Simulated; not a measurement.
zinc blende CdS, (001) cell, strained to CdSe -2.0% (CdS held in this type, which need not be the stable form; held in plane at the lattice of CdSe strained by -2 %): strain +2.48 and +2.48 % in plane, -3.56 % along the normal after relaxing.

```xyz
4
Lattice="4.2940 0.0000 0.0000 0.0000 4.2940 0.0000 0.0000 0.0000 5.7148" Properties=species:S:1:pos:R:3 pbc="T T T"
Cd     0.0000     0.0000     0.0000
S      2.1470     0.0000     1.4287
Cd     2.1470     2.1470     2.8574
S      0.0000     2.1470     4.2861
```

Levels used, each named beside its values: PBE (plane waves to 420 eV, PAW); PBE with spin-orbit coupling (plane waves to 420 eV, PAW); HSE06 (plane waves to 420 eV, PAW); HSE06 with spin-orbit coupling (plane waves to 420 eV, PAW). Geometries and values that name no level are of the first. Values not marked SOC have no spin–orbit coupling; PBE gaps are too small against experiment. Its k-point mesh 7×7×5, Fermi–Dirac width 0.01 eV. HSE06 ran on meshes of its own (5×5×4, 4×4×3); its edges and gaps are taken over the mesh and over extra points off it, mostly where PBE has its edges.

All levels ran on one geometry.

| level | mesh | gap (eV) | valence edge over the mean potential (eV) | conduction edge (eV) |
|---|---|---|---|---|
| PBE | 7×7×5 | 0.90 | 0.90 | 1.81 |
| HSE06 | 5×5×4 | (withheld) | (withheld) | (withheld) |
| PBE+SOC | 7×7×5 | 0.90 | 0.90 | 1.81 |
| HSE06+SOC | 4×4×3 | (withheld) | (withheld) | (withheld) |

Problem. What belongs in the gaps?

Solution. 
- HSE06, gap (eV): 1.90
- HSE06, valence edge over the mean potential (eV): 0.26
- HSE06, conduction edge (eV): 2.16
- HSE06+SOC, gap (eV): 1.90
- HSE06+SOC, valence edge over the mean potential (eV): 0.27
- HSE06+SOC, conduction edge (eV): 2.17
